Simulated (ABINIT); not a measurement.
ABINIT 10.0.3, DFT, PBE, plane waves, JTH v2.0 PBE PAW: BiIO (from the phase in space group 129, mp-22987) (O2I2Bi2), 6 atoms. Basis and mesh were picked for this test and aren't claimed converged.

```yaml
cell: 4.00, 4.00, 9.60 Å; 90, 90, 90°
task: scf
ecut: 17.5 Ha
pawecutdg: 35 Ha
nband: 32
k mesh (ngkpt): 4×4×2
shiftk: 0×0×0
nstep: 100
tolvrs: 1e-09
occopt: 7
tsmear: 0.002 Ha
prtwf: 0
prtden: 0
paral_kgb: 1
ranks over k-points and spins (np_spkpt): 2
ranks over bands (npband): 1
ranks over FFT planes (npfft): 1
bands a rank in one block (bandpp): 32
wfoptalg: 114
nline: 4 (default)
kptopt: 1 (default)
k-points after symmetry: 12
bands: 32
symmetry_operations: 16
```

Settings of this run: diemac = 12, npulayit = 7, iscf = 17, dielng = 1.07748, diemix = 0.2; 2 ranks.

| iteration | deltaE (Ha) | residm | nres2 |
|---|---|---|---|
| 1 | -2.001E+02 | 5.875E-04 | 4.143E+01 |
| 2 | 1.120E-01 | 4.989E-06 | 9.934E+00 |
| 3 | 3.716E-02 | 1.882E-05 | 2.247E+00 |
| 4 | 3.957E-03 | 4.633E-07 | 9.353E-01 |
| 5 | 2.946E-03 | 2.465E-07 | 3.522E-02 |
| 6 | -6.651E-05 | 1.668E-08 | 7.735E-03 |
| 7 | -1.186E-05 | 2.943E-09 | 8.402E-03 |
| 8 | 2.641E-05 | 8.190E-10 | 5.741E-05 |
| 9 | -1.850E-06 | 9.702E-11 | 1.022E-04 |
| 10 | 4.056E-08 | 1.243E-11 | 1.091E-05 |
| 11 | -1.361E-07 | 9.801E-12 | 1.791E-06 |
| 12 | -8.038E-08 | 7.145E-13 | 1.172E-06 |
| 13 | -5.161E-08 | 3.206E-13 | 6.345E-07 |
| 14 | -3.155E-08 | 9.086E-14 | 4.084E-07 |
| 15 | -2.022E-08 | 1.170E-13 | 2.628E-07 |
| 16 | -1.300E-08 | 2.265E-14 | 1.684E-07 |
| 17 | -8.412E-09 | 1.190E-14 | 1.072E-07 |
| 18 | -5.336E-09 | 7.041E-15 | 6.892E-08 |
| 19 | -3.522E-09 | 1.906E-15 | 4.349E-08 |
| 20 | -2.178E-09 | 3.772E-15 | 2.787E-08 |
| 21 | -1.393E-09 | 1.811E-15 | 1.785E-08 |
| 22 | -9.056E-10 | 6.337E-16 | 1.145E-08 |
| 23 | -5.717E-10 | 8.983E-17 | 7.335E-09 |
| 24 | -3.706E-10 | 1.388E-16 | 4.701E-09 |
| 25 | -2.492E-10 | 3.289E-17 | 3.008E-09 |
| 26 | -1.617E-10 | 5.027E-17 | 1.913E-09 |
| 27 | -1.024E-10 | 1.951E-17 | 1.225E-09 |
| 28 | -6.321E-11 | 1.395E-17 | 7.846E-10 |

It converged after 28 SCF iterations.

Problem. Which change of one setting makes this cycle converge in far fewer steps?

Solution. Several could match; the one computed here: diemix = 0.7 (default) (11 SCF iterations) or diemix = 1 (11 SCF iterations), all else kept. The first change moves the result by: energy under 0.001 meV/atom, forces (largest component) 0.0077 meV/Å, pressure under 0.001 GPa. Counts are of single runs.
